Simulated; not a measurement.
Base system: CdS in the zinc blende structure (space group F-43m, No. 216; a = 5.8248 Å). Axes: x, y, z lie along the cube axes.

Modification: tensile biaxial strain of 3.14 % in the plane normal to [001], as in epitaxy on a mismatched substrate; the out-of-plane cell vector and the atoms relax.

Levels (PAW, earlier PAW set): PBEsol (420 eV, no SOC); r2SCAN (500 eV, no SOC); HSE06 (420 eV, no spin-orbit coupling); PBEsol+SOC (420 eV, spin-orbit coupling included); HSE06+SOC (420 eV, noncollinear with spin-orbit coupling).

One geometry, relaxed with PBEsol, under each level:

The valence-band top lists the three highest levels at Γ (Kramers pairs under SOC), from the VBM.

```json
[
 {"level": "PBEsol", "band gap": "0.84 eV", "lowest conduction level above the VBM at special points": "Γ 0.84 eV; N 2.69 eV; M 3.12 eV; X 3.38 eV", "valence-band top at Γ": "0.00, -0.21, -0.21 eV", "electron mass": "0.10 mₑ out of plane, 0.11 mₑ in plane (at Γ)", "hole mass": "0.11 mₑ out of plane, 0.75 mₑ in plane (at Γ)", "pressure": "-0.93 GPa"},
 {"level": "r2SCAN", "band gap": "1.43 eV", "lowest conduction level above the VBM at special points": "Γ 1.43 eV; N 3.27 eV; M 3.57 eV; X 3.85 eV", "valence-band top at Γ": "–", "electron mass": "–", "hole mass": "0.16 mₑ out of plane, 0.76 mₑ in plane (at Γ)", "pressure": "0.76 GPa"},
 {"level": "HSE06", "band gap": "1.99 eV", "lowest conduction level above the VBM at special points": "Γ 1.99 eV; N 3.90 eV; M 4.17 eV", "valence-band top at Γ": "–", "electron mass": "–", "hole mass": "–", "pressure": "–"},
 {"level": "PBEsol+SOC", "band gap": "0.84 eV", "lowest conduction level above the VBM at special points": "Γ 0.84 eV; N 2.69 eV; M 3.12 eV; X 3.38 eV", "valence-band top at Γ": "0.00, -0.19, -0.23 eV", "electron mass": "0.10 mₑ out of plane, 0.11 mₑ in plane (at Γ)", "hole mass": "0.11 mₑ out of plane, 0.73 mₑ in plane (at Γ)", "pressure": "-0.98 GPa"},
 {"level": "HSE06+SOC", "band gap": "1.99 eV", "lowest conduction level above the VBM at special points": "Γ 1.99 eV; N 3.90 eV; M 4.17 eV", "valence-band top at Γ": "0.00, -0.19, -0.24 eV", "electron mass": "–", "hole mass": "–", "pressure": "–"}
]
```

Single points use the geometry relaxed with PBEsol. Their cutoffs differ, which shifts pressures a little. The spin-orbit shifts are approximate. Masses are band curvatures over ±0.01 Å⁻¹ around the edge. No phonon test of stability was made. Labels are those of the standard path for the cell's own space group.
